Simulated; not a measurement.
## hypothetical P3_121 InSb with two functionals, uniaxial strain ε_zz = −4.38 %

Consider InSb (space group P3_121, No. 152; a = 4.699 Å, c = 10.240 Å; a hypothetical phase, not in the database extracts checked). Axes: x lies along a and z along c of the hexagonal cell.

(Cell as relaxed with PBE.)

Levels (PAW): PBE (420 eV, no spin-orbit coupling); PBEsol (420 eV, without spin-orbit coupling).

Each level relaxes its own structure.

```csv
base,PBE,PBEsol
volume per atom,32.64 Å³,30.44 Å³
lattice parameter a,4.699 Å,4.587 Å
band gap,zero,zero
```

Modification: the cell is compressed by 4.38 % along z with no lateral relaxation, atoms relaxed at fixed cell.

```csv
quantity,PBE,PBEsol
largest internal atomic displacement,0.256 Å,[?]
energy relative to the base (free energy F),+11 meV/atom,[?]
shortest interatomic distance,2.848 Å,[?]
```

Q: What does PBEsol give?

A: 
- largest internal atomic displacement, PBEsol: 0.163 Å
- energy relative to the base (free energy F), PBEsol: +9.3 meV/atom
- shortest interatomic distance, PBEsol: 2.809 Å

PBE's largest internal atomic displacement lies 0.093 Å above PBEsol's; PBE's energy relative to the base lies 1.8 meV/atom above PBEsol's; PBE's shortest interatomic distance lies 0.039 Å above PBEsol's (1.4 %). Neither level is exact; PBEsol is the comparison here, not a measurement.

Without a gap, meshes like the base's 12×12×5 leave anisotropic stresses uncertain by several tenths of a GPa, and small strain energies with them. Spin-orbit coupling, missing from the scalar runs, can matter with Sb. Whether these cells are dynamically stable was not tested. All final runs are without spin polarisation. The zero or small gap of InSb can change with the level of theory.
